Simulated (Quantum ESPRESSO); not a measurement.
A working Quantum ESPRESSO input for CdS (P6_3mc, 12 atoms in the cell) (DFT, PBE, plane waves, GBRV 1.5 ultrasoft (PBE) pseudopotentials):

```fortran
&control
   calculation = 'scf',
   prefix = 'run',
   outdir = './out',
   pseudo_dir = './',
   verbosity = 'high',
   tprnfor = .true.,
   tstress = .true.,
/
&system
   ibrav = 0,
   nat = 12,
   ntyp = 2,
   ecutwfc = 40,
   ecutrho = 200,
   occupations = 'smearing',
   smearing = 'mp',
   degauss = 0.0036749,
/
&electrons
   conv_thr = 1.0d-9,
   mixing_beta = 0.3,
/
ATOMIC_SPECIES
Cd   112.4140  cd_pbe_v1.uspp.F.UPF
S     32.0600  s_pbe_v1.4.uspp.F.UPF
CELL_PARAMETERS angstrom
   4.1673826852     0.0000000000     0.0000000000
  -2.0836913426     3.6090592727     0.0000000000
   0.0000000000     0.0000000000    20.4491710000
ATOMIC_POSITIONS angstrom
Cd    0.0000000000    0.0000000000    0.0000000000
Cd    0.0000000000    0.0000000000   10.2245855000
Cd    2.0836913426    1.2030197575   17.0392717357
Cd    0.0000000000    2.4060395151    6.8146862357
Cd    2.0836913426    1.2030197575    3.4047869715
Cd    0.0000000000    2.4060395151   13.6293724715
S     0.0000000000    0.0000000000   17.8848449566
S     0.0000000000    0.0000000000    7.6602594566
S     2.0836913426    1.2030197575   14.4749456923
S     0.0000000000    2.4060395151    4.2503601923
S     2.0836913426    1.2030197575    0.8486405965
S     0.0000000000    2.4060395151   11.0732260965
K_POINTS automatic
4 4 1  0 0 0
```

The run converged in 12 iterations: free energy E − TS -11340.2268 eV; top of the valence band (on the code's own zero) 5.23 eV; gap on the k-point mesh 1.06 eV; pressure 1.00 GPa; largest force (vector length) 0.063 eV/Å. Each of these slips is then made, one at a time:

(1)
```diff
-S     0.0000000000    2.4060395151   11.0732260965
+S1     0.0000000000    2.4060395151   11.0732260965
```

(2)
```diff
-   smearing = 'mp',
+   smearing = 'gausian',
```

(3)
```diff
-CELL_PARAMETERS angstrom
-   4.1673826852     0.0000000000     0.0000000000
-  -2.0836913426     3.6090592727     0.0000000000
-   0.0000000000     0.0000000000    20.4491710000
```

What happens in each case?


(1) An atom label that is not in the list of species. The program stopped before any SCF iteration.
```
Error in routine read_cards (12):
species S1 in ATOMIC_POSITIONS is nonexistent
```

(2) A value that the program does not know. The program stopped before any SCF iteration.
```
Error in routine  set_occupations (1):
smearing gausian unknown
```

(3) No cell vectors for a free lattice. The program stopped before any SCF iteration.
```
Error in routine cell_base_init (1):
ibrav=0: must read cell parameters
```

The starting cell was generated: these elements placed on a structure prototype, without a prior relaxation; it need not be a known phase or ordering of this composition. Its lattice was rescaled by a random factor within 2.5 % of one.

Left out of this page: 4 runs of the series outside the window shown, repeating another row's setting, or not comparable.
